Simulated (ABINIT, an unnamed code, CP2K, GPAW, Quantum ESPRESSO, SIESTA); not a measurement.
## Pb (Fm-3m, 1 atom in the cell) computed with different codes at matched settings

Relaxation of cell and atoms.

```xyz
1
Lattice="0.0000 2.5197 2.5197 2.5197 0.0000 2.5197 2.5197 2.5197 0.0000" Properties=species:S:1:pos:R:3 pbc="T T T"
Pb     0.0000     0.0000     0.0000
```

Shared settings, as the unnamed code writes them: kpoints.mp_grid.grid = 8 8 8; scf.occupations.method = fermi_dirac; scf.occupations.width = 0.0073 Ry. Potentials and cutoffs stand in the table.

```tsv
code	model	final volume (Å³/atom)	cutoff
CP2K	PBE, GPW, DZVP-MOLOPT-SR-GTH basis, GTH-PBE potentials (GTH_POTENTIALS)	32.13	grid 400 Ry
Quantum ESPRESSO	PBE, PSlibrary PAW (PBE, semicore) pseudopotentials	31.04	55 Ry
SIESTA	GGA PBE, numerical atomic orbitals TZP, PseudoDojo PBE standard norm-conserving potentials (rewritten from UPF to PSML)	31.82	grid 300 Ry
GPAW	PBE, GPAW PAW datasets PBE (gpaw-data 1.0.1)	31.99	550 eV
ABINIT	PBE, norm-conserving pseudopotentials (PseudoDojo nc-sr-05 PBE standard)	31.93	31 Ha
unnamed code	PBE, default PAW files	31.99	default
```

On the unnamed code's run: spin-orbit coupling is off.

The spread over the programs that give each value: final volume within 1.09 Å³/atom.

The volumes of GPAW and the unnamed code both equal that of the starting cell, so their agreement to the last digit means little. The unnamed code's residual stress there is only 0.02 GPa, but GPAW's is 0.24 GPa, which its loose stopping threshold (0.05 eV/Å) let pass: its value isn't a fully relaxed volume.

CP2K and SIESTA use small atom-centred bases, whose incompleteness enters pressures, forces and empty levels differently from a plane-wave cutoff. The programs treat the finite-basis stress differently while the cell relaxes: the unnamed code adds an estimate of it, ABINIT smooths its cutoff (ecutsm).

The starting cell comes from a database of computed structures (which also holds hypothetical and non-ambient phases and stackings), without a prior relaxation at this level. Its lattice was rescaled by a random factor within 2.5 % of one.

Keys are those of the unnamed code.
